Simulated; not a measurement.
```xyz
64
Lattice="11.9000 -0.0015 0.0035 -0.0015 11.8970 -0.0008 0.0035 -0.0008 11.8947" Properties=species:S:1:pos:R:3 pbc="T T T"
In     5.8971    -0.0220    -0.0747
In     8.9794     2.9236    -0.0593
In     8.9826     0.0241     2.9507
Al     0.0471    -0.0009    -0.0546
Al     2.9166     2.9247    -0.0046
In     5.8963     5.9767    -0.0266
Al     8.9587     8.9732    -0.0787
Al     2.9118     0.0522     2.9253
In     5.8623     2.9770     3.0094
In     8.9772     5.9259     2.9981
In     5.9297     0.0499     6.0247
Al     8.9895     2.9688     6.0087
Al     8.9646     0.0029     8.9464
In     0.0514     5.9514    -0.0080
Al     2.9470     8.9821    -0.0275
Al     0.0706     2.9742     2.9992
Al     2.9273     5.8921     2.9671
In     5.8985     8.9222     2.9137
In     0.0269     0.0715     5.9975
Al     2.9283     2.9633     5.9522
In     5.9202     5.8951     5.9770
In     8.9494     8.9197     6.0306
Al     2.9599     0.0275     8.9748
Al     5.9290     2.9181     8.8999
In     8.9490     5.9421     8.8983
In     0.0477     8.9206     2.9168
Al     0.0322     5.8791     5.9617
In     2.9466     8.9178     5.9764
Al     0.0381     2.9188     8.8964
In     2.9503     5.9221     8.9240
Al     5.9362     8.9879     8.9768
Al     0.0059     8.9697     8.9689
As     7.3922     1.4871     1.4669
As    10.5259     4.3648     1.5464
As    10.4433     1.6448     4.4728
As     1.4508     1.4798     1.4678
As     4.2751     4.4491     1.4576
As     7.5563     7.5093     1.3849
As    10.4443    10.4250     1.3029
As     4.2624     1.4630     4.4809
As     7.5207     4.3603     4.5630
As    10.5313     7.3705     4.5655
As     7.5567     1.5541     7.5386
As    10.5305     4.3703     7.3951
As    10.5358     1.3899    10.3100
As     1.6779     7.4285     1.4565
As     4.2736    10.4541     1.4668
As     1.5020     4.4527     4.4781
As     4.3732     7.3183     4.3844
As     7.4333    10.4173     4.4720
As     1.5953     1.5517     7.5239
As     4.4405     4.2761     7.4317
As     7.3014     7.5104     7.5345
As    10.4475    10.4422     7.5941
As     4.3754     1.5649    10.3418
As     7.3481     4.3742    10.3241
As    10.4429     7.5599    10.4103
As     1.5417    10.5193     4.3930
As     1.3026     7.4276     7.4606
As     4.4353    10.4316     7.6205
As     1.4666     4.2851    10.4027
As     4.4253     7.6181    10.3955
As     7.5191    10.3731    10.3230
As     1.5017    10.4272    10.4007
```

The mixing enthalpy is taken against the end members in the zinc blende type, relaxed in the same cell and mesh.

The numbers are results of PBE (plane waves to 420 eV, PAW), not measurements. No spin–orbit coupling; PBE gaps are too small against experiment. Its k-point mesh 2×2×2 shifted by 0.5, 0.5, 0.5, Fermi–Dirac width 0.01 eV.

Give the composition and order of this alloy cell, and its volume, bond lengths, mixing enthalpy and gap.

A 64-atom cell of (Al,In)As started in the zinc blende structure, site fractions Al 0.500, In 0.500, short-range order +0.02 among the nearest mixed sites of the first mixed sublattice (0 is random, a negative value favours unlike neighbours), space group P1 at the end.
- volume per atom: 26.31 Å³
- As–In bonds (within 1.22 times the sum of covalent radii): 2.654 Å on average, from 2.621 to 2.689 (64)
- Al–As bonds (within 1.22 times the sum of covalent radii): 2.503 Å on average, from 2.465 to 2.546 (64)
- mixing enthalpy per site of the mixed sublattice: 29 meV
- departure of the mean lattice parameter from Vegard's line: -0.2 %
- PBE gap over the mesh and listed points off it: 0.50 eV
